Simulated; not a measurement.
A one-dimensional Rb body, 2 atoms a period, stretched and compressed along its axis from its relaxed period of 4.709 Å, atoms relaxed at ±3 %. At ±1.5 % they kept their unstrained positions across the axis, with forces of about 0.008 eV/Å left on them.

```yaml
crystal:
  lattice:
    - [14.00000, 0.00000, 0.00000]
    - [0.00000, 11.00000, 0.00000]
    - [0.00000, 0.00000, 4.70861]
  atoms:
    - { symbol: Rb, position: [0.34630, 0.50000, 0.00000] }
    - { symbol: Rb, position: [0.65370, 0.50000, 0.50000] }
```

Calculation: PBE (plane waves to 420 eV, PAW). Mesh 1×1×44. No spin polarisation. Periodic along z alone, in a cell of 14 × 11 Å across the axis. A hypothetical model. Only distortions within the start's symmetry and period were free. Pairing along the axis, which can open a gap, is among the distortions not tried. Buckling under compression is shut out by symmetry and the short period. Energies are free energies at a Fermi–Dirac width of 0.02 eV, from the unstrained cell.

| strain (%) | energy (meV a period) | axial force (nN) |
|---|---|---|
| -3.0 | +3 | -0.08 |
| -1.5 | +1 | -0.04 |
| 0.0 | 0 | 0.00 |
| +1.5 | +1 | +0.04 |
| +3.0 | +3 | +0.06 |

The slope of the force at zero strain, from the rows at ±1.5 %, is 2.7 nN. It holds for atoms kept in place across the axis; letting them relax fully makes the body softer.
